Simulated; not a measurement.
Start from AlN in the zinc blende structure (space group F-43m, No. 216).

```yaml
crystal:
  lattice:
    - [0.00000, 2.17113, 2.17113]
    - [2.17113, 0.00000, 2.17113]
    - [2.17113, 2.17113, 0.00000]
  atoms:
    - { symbol: Al, position: [0.00000, 0.00000, 0.00000] }
    - { symbol: N, position: [0.25000, 0.25000, 0.25000] }
```

Cartesian axes are those of the cell as printed.

The values are results of LDA (plane waves to 420 eV, PAW, no spin-orbit coupling), not measurements.

Strains are applied to the cell and any free atomic positions relax.

One change was made to it. Results:

The smallest direct gap drops by 0.05 eV to 4.34 eV; the shortest interatomic distance rises by 0.006 bohr to 3.559 bohr.

What was done to the base?
(A) uniaxial strain ε_zz = −0.50 %
(B) uniaxial strain ε_zz = +0.50 %
(C) uniaxial strain ε_zz = −1.50 %
(D) uniaxial strain ε_zz = +1.50 %
(E) uniaxial strain ε_zz = −2.00 %

B, uniaxial strain ε_zz = +0.50 %. For comparison, the smallest direct gap in the other runs: uniaxial strain ε_zz = +1.50 % gives 4.23 eV; uniaxial strain ε_zz = −0.50 % gives 4.42 eV; uniaxial strain ε_zz = −1.50 % gives 4.48 eV; uniaxial strain ε_zz = −2.00 % gives 4.51 eV.

No phonon test of stability was made. This is not the structure that AlN has at room temperature and ambient pressure.

The program is a code for electronic structure.
